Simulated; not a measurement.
Al: energy against strain

Al (fcc, Fm-3m, 16.500 Å³/atom at rest) under an equal strain ε in the (111) plane with the normal axis free, as in a coherent film. PBE in a plane-wave DFT program (PAW, default set), 420 eV, 28×28×28 Γ-centred mesh, Fermi-Dirac smearing 0.10 eV; ions are relaxed within the symmetry of each cell.

Here s stands for strain and y for E less E0.

| strain (%) | E less E0 (meV/atom) |
|---|---|
| -2.50 | ? |
| -1.25 | 1.69 |
| -0.83 | 0.70 |
| -0.42 | 0.17 |
| 0.00 | 0.00 |
| 0.42 | 0.21 |
| 0.83 | 0.75 |
| 1.25 | 1.63 |

The 7 complete rows are fitted with a parabola, y against s. Least squares gives y = -0.001 - 0.0034·s + 1.0614·s². Residuals (row less fit): 0.028, -0.033, -0.018, 0.001, 0.025, 0.023, -0.023; standard error 0.031 (degrees of freedom: 4). Twice the quadratic coefficient over the volume, 2 × 1.0614 meV × 10⁴ × 0.1602 / 16.500 Å³, is twice the biaxial elastic modulus of this plane = 206 ± 4 GPa.

What does the fit predict for y at s = -2.50, and how far is the calculated value from it?

y = -0.001 - 0.0034 × (-2.50) + 1.0614 × (-2.50)² = 6.641 meV/atom. The calculation gives 8.02 meV/atom, 1.379 meV/atom above the prediction (17.2 % of the range of y in the table). The row lies outside the fitted rows, so this is an extrapolation. From the scatter of the fitted rows alone, a prediction at this place has a standard error of 0.119 meV/atom, so the miss is 11.6 times that.

One order more, fitted to all 13 runs of the series, follows each within 0.11, so the miss is the next term of a smooth law. In a metal these values are sensitive to mesh and smearing; energies are taken to zero smearing, stresses follow the free energy. Rows are the converged runs of the series near zero and its far end; series whose fitted rows scatter by over a few per cent of the range, as at a crossing or softening among them, aren't shown in this form. Most that stay on the fit to the last digits aren't either.
